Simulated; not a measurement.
Data:

```xyz
2
Lattice="0.0000 2.1732 2.1732 2.1732 0.0000 2.1732 2.1732 2.1732 0.0000" Properties=species:S:1:pos:R:3 pbc="T T T"
Al     0.0000     0.0000     0.0000
N      1.0866     1.0866     1.0866
```

These are PBE with spin-orbit coupling, rigid bands (plane waves, PAW) values and carry that method's errors. Condition of this run: hydrostatic pressure of 4.5 GPa (compression positive) (the target of the relaxation). Geometry: cell and atoms relaxed with PBEsol, then loaded as said.

Problem. Predict the hole conductivity mass (n e² τ/σ) at 300 K, by direction if it differs.

Solution. 1.46 mₑ.

Problem. Predict the electron conductivity mass (n e² τ/σ) at 300 K, by direction if it differs.

Solution. 0.38 mₑ.

Problem. And the band gap?

Solution. 3.33 eV at this level; semilocal functionals usually fall short of the measured gap.

Rigid bands, one relaxation time for all states, no polarons. Geometry: cell and atoms relaxed with PBEsol.

AlN under load (space group F-43m) is not the form stable at room temperature and pressure; it is a metastable, high-pressure, high- or low-temperature or hypothetical form.
